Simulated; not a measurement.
Results of PBEsol (PAW) for BaO2 (I4/mmm, No. 139).

Numerical settings: plane-wave cutoff 520 eV, 12×12×12 k mesh, Fermi–Dirac smearing 0.01 eV, scalar-relativistic PAW data made under PBE.

Cell (measured lattice):

```
BaO2
1.0
   -1.90570     1.90570     3.41075
    1.90570    -1.90570     3.41075
    1.90570     1.90570    -3.41075
Ba O
1 2
Direct
  0.00000   0.00000   0.00000
  0.60900   0.60900   0.00000
  0.39100   0.39100   0.00000
```

Q: Estimate the band gap and Γ–Γ gap that the calculation returns.

A: 
band gap: 2.13 eV
Γ–Γ gap: 4.44 eV

Note: cell and atoms aren't relaxed at this level (pressure -2.6 GPa).

Spin–orbit coupling is not included.

Computed values are for the static lattice.
